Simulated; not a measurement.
Sc2In, element substitutions

Start from Sc2In (space group P6_3/mmc, No. 194; a = 4.9887 Å, c = 6.2035 Å; a cell from a computed database, its experimental status unchecked).

Each row replaces one element on all its sites; cell and atoms are relaxed.

The values are results of Kohn–Sham DFT with the PBEsol functional, run with PAW and 420 eV plane waves, no spin-orbit coupling, not measurements.

| case | shortest interatomic distance | c/a ratio |
|---|---|---|
| base | 2.880 Å | 1.244 |
| Sc → V | 2.601 Å | 1.177 |
| Sc → Cr | 2.596 Å | 1.229 |
| In → B | 2.461 Å | 1.376 |

Other magnetic orders, which the real material may have, were not ruled out. Stability against distortions was not tested. As relaxed here, V2In and Sc2B are hypothetical phases, not in the database extracts checked. Seeded moments were not kept for Sc → V and Sc → Cr. Spin-polarised in the final run: Cr2In; the other runs are not. Sc2In and Sc2B have a high density of states at the Fermi level and may be magnetic at this level.
